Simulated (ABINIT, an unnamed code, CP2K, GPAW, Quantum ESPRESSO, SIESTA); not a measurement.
# V2GeC (P6_3/mmc, 8 atoms in the cell) computed with different codes at matched settings

Self-consistent single point.

```yaml
crystal:
  lattice:
    - [3.00529, 0.00000, 0.00000]
    - [-1.50265, 2.60266, 0.00000]
    - [0.00000, 0.00000, 12.02357]
  atoms:
    - { symbol: V, position: [0.66667, 0.33333, 0.58915] }
    - { symbol: V, position: [0.33333, 0.66667, 0.41085] }
    - { symbol: V, position: [0.33333, 0.66667, 0.08915] }
    - { symbol: V, position: [0.66667, 0.33333, 0.91085] }
    - { symbol: Ge, position: [0.66667, 0.33333, 0.25000] }
    - { symbol: Ge, position: [0.33333, 0.66667, 0.75000] }
    - { symbol: C, position: [0.00000, 0.00000, 0.50000] }
    - { symbol: C, position: [0.00000, 0.00000, 0.00000] }
```

All programs got the same cell, k-point mesh and kind of occupations (in the unnamed code's words: kpoints.mp_grid.grid = 9 9 2; scf.occupations.method = fermi_dirac; scf.occupations.width = 0.05 eV); potentials, basis and cutoffs are each program's usual ones.

```
code                                                                                                                                 model  pressure (GPa)  largest force (eV/Å)  k-points       cutoff
----------------  ------------------------------------------------------------------------------------------------------------------------  --------------  --------------------  --------  -----------
CP2K                                                  LDA (Pade form), GPW, DZVP-MOLOPT-SR-GTH basis, GTH-PADE potentials (GTH_POTENTIALS)           -9.49                 0.347        82  grid 600 Ry
ABINIT                                                     LDA (PW92), norm-conserving pseudopotentials (PseudoDojo nc-sr-04 LDA standard)           -9.72                 0.382        24        42 Ha
GPAW                                                                         LDA (Perdew-Wang 92), GPAW PAW datasets LDA (gpaw-data 1.0.1)               –                 0.420        24       900 eV
SIESTA            LDA PW92, numerical atomic orbitals TZP, PseudoDojo LDA standard norm-conserving potentials (rewritten from UPF to PSML)          -10.47                 0.531        86  grid 300 Ry
Quantum ESPRESSO                                                    LDA (PW92), PseudoDojo standard norm-conserving (LDA) pseudopotentials           -9.71                 0.382        24        85 Ry
unnamed                                                                                                LDA (PW92), PAW files made with PBE          -10.05                 0.398        24      default
```

A dash marks a value that a program does not give, or that is left out as unsure.

The spread over the programs that give each value: pressure within 0.98 GPa; largest force within 0.184 eV/Å.

The starting cell comes from a database of computed structures (which also holds hypothetical and non-ambient phases and stackings), without a prior relaxation at this level. On the unnamed code's run: Spin polarisation is off. In the base run, with a pressure of about -10 GPa the cell is away from its equilibrium volume at this level.

Task: Why do the programs differ, and what cannot be compared?

Result: Differences of this kind can come from the potentials, where these differ, and from what each basis and cutoff leave unconverged. The valence holds different numbers of electrons (CP2K 68, ABINIT 88, GPAW 68, SIESTA 88, Quantum ESPRESSO 88, the unnamed code 88). The zero of total energies and Fermi levels follows the potentials and each program's conventions, so they are not compared here. CP2K and SIESTA use small atom-centred bases, whose incompleteness enters pressures, forces and empty levels differently from a plane-wave cutoff. The unnamed code's pressure is given at a fixed set of plane waves, as the other plane-wave codes print theirs; with its correction for the finite basis it is -9.82 GPa (the shift of 0.23 GPa shows how far the cutoff is from converged). The pressure of GPAW is left out: its cutoff lies under the one at which its stress was checked. The programs reduce the same mesh by symmetry to different extents, which changes the work and not the result. In the force vectors, SIESTA (by 0.141) lies more than 0.08 eV/Å from the median of the plane-wave programs.

Left out of this page: FLEUR (not drawn, or without a comparable value).

Keys are those of the unnamed code.
